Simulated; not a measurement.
Cell and atoms of liquid or glassy (it is in mid-quench) Ti$_{24}$Si$_{24}$: The frame is taken from the quench, at a set temperature of 1885 K (mean kinetic temperature of the ramp that ends there 1915 K), run with the CHGNet potential and a short-range wall. The volume is set by the preparation, not predicted. It is a model cell: composition and starting density were chosen by hand, and all elements were melted together. Levels lie close to the Fermi energy in this frame, and no moments were tried. The stretch lasted under a few ps.

```yaml
crystal:
  lattice:
    - [9.18599, 0.00000, 0.00000]
    - [0.00000, 9.18599, 0.00000]
    - [0.00000, 0.00000, 9.18599]
  atoms:
    - { symbol: Ti, position: [0.70596, 0.73149, 0.54752] }
    - { symbol: Ti, position: [0.24696, 0.52003, 0.99323] }
    - { symbol: Ti, position: [0.98638, 0.52079, 0.19063] }
    - { symbol: Ti, position: [0.94471, 0.50152, 0.49050] }
    - { symbol: Ti, position: [0.51798, 0.67712, 0.98079] }
    - { symbol: Ti, position: [0.07906, 0.04883, 0.12471] }
    - { symbol: Ti, position: [0.92065, 0.35050, 0.89735] }
    - { symbol: Ti, position: [0.96708, 0.64304, 0.87176] }
    - { symbol: Ti, position: [0.41014, 0.59068, 0.69717] }
    - { symbol: Ti, position: [0.28889, 0.00431, 0.69967] }
    - { symbol: Ti, position: [0.57009, 0.09395, 0.63189] }
    - { symbol: Ti, position: [0.30194, 0.88843, 0.27465] }
    - { symbol: Ti, position: [0.43442, 0.21122, 0.17101] }
    - { symbol: Ti, position: [0.61720, 0.00712, 0.31913] }
    - { symbol: Ti, position: [0.32468, 0.12498, 0.42830] }
    - { symbol: Ti, position: [0.84606, 0.08412, 0.83009] }
    - { symbol: Ti, position: [0.98157, 0.82762, 0.66521] }
    - { symbol: Ti, position: [0.58913, 0.36583, 0.88724] }
    - { symbol: Ti, position: [0.96232, 0.81246, 0.34322] }
    - { symbol: Ti, position: [0.04727, 0.21143, 0.60909] }
    - { symbol: Ti, position: [0.23701, 0.22540, 0.89392] }
    - { symbol: Ti, position: [0.69425, 0.32099, 0.31465] }
    - { symbol: Ti, position: [0.80136, 0.84478, 0.06602] }
    - { symbol: Ti, position: [0.44257, 0.60241, 0.41444] }
    - { symbol: Si, position: [0.07123, 0.75457, 0.11378] }
    - { symbol: Si, position: [0.82483, 0.00297, 0.54283] }
    - { symbol: Si, position: [0.09756, 0.98489, 0.46572] }
    - { symbol: Si, position: [0.68278, 0.83649, 0.82391] }
    - { symbol: Si, position: [0.80045, 0.28904, 0.65613] }
    - { symbol: Si, position: [0.88150, 0.08142, 0.30807] }
    - { symbol: Si, position: [0.22392, 0.74987, 0.53921] }
    - { symbol: Si, position: [0.13568, 0.46308, 0.72276] }
    - { symbol: Si, position: [0.54754, 0.09707, 0.90969] }
    - { symbol: Si, position: [0.01274, 0.28559, 0.33598] }
    - { symbol: Si, position: [0.08969, 0.98350, 0.86899] }
    - { symbol: Si, position: [0.33851, 0.96090, 0.00431] }
    - { symbol: Si, position: [0.33072, 0.29862, 0.61598] }
    - { symbol: Si, position: [0.73730, 0.56993, 0.75015] }
    - { symbol: Si, position: [0.19808, 0.51628, 0.44000] }
    - { symbol: Si, position: [0.76876, 0.63364, 0.31613] }
    - { symbol: Si, position: [0.23633, 0.74744, 0.83726] }
    - { symbol: Si, position: [0.46170, 0.86956, 0.52744] }
    - { symbol: Si, position: [0.49479, 0.47553, 0.15598] }
    - { symbol: Si, position: [0.15436, 0.31390, 0.13518] }
    - { symbol: Si, position: [0.56567, 0.77609, 0.22073] }
    - { symbol: Si, position: [0.75572, 0.16346, 0.07033] }
    - { symbol: Si, position: [0.74595, 0.51313, 0.07956] }
    - { symbol: Si, position: [0.55481, 0.36350, 0.54383] }
```

All values below come from PBE, scalar-relativistic without spin-orbit coupling (plane waves to 420 eV, PAW). Sampling: one k-point at (1/4, 1/4, 1/4); Fermi-Dirac width 0.1 eV; no spin polarisation. One k-point is coarse where levels lie close to the Fermi energy, as here: forces can move by some tenths of an eV/Å on a denser mesh.

Question: What static pressure (without the ions' kinetic part) does the frame have on this sampling and cutoff?

Answer: 1.68 GPa

Question: Which atoms bear the largest forces, and how large is the r.m.s. force component?

Answer: Si37 (2.59 eV/Å along [-0.43, 0.10, 0.90]), Ti4 (2.56 eV/Å along [-0.57, 0.03, 0.82]), Si29 (2.32 eV/Å along [-0.88, 0.40, -0.25]), Si25 (2.22 eV/Å along [0.69, 0.43, -0.59]), Ti13 (2.03 eV/Å along [-0.17, -0.41, -0.90]), Ti16 (2.01 eV/Å along [-0.80, -0.56, -0.21]), Si38 (1.93 eV/Å along [-0.44, -0.89, 0.16]), Ti1 (1.87 eV/Å along [-0.34, 0.91, 0.23]). The r.m.s. component is 0.81 eV/Å.
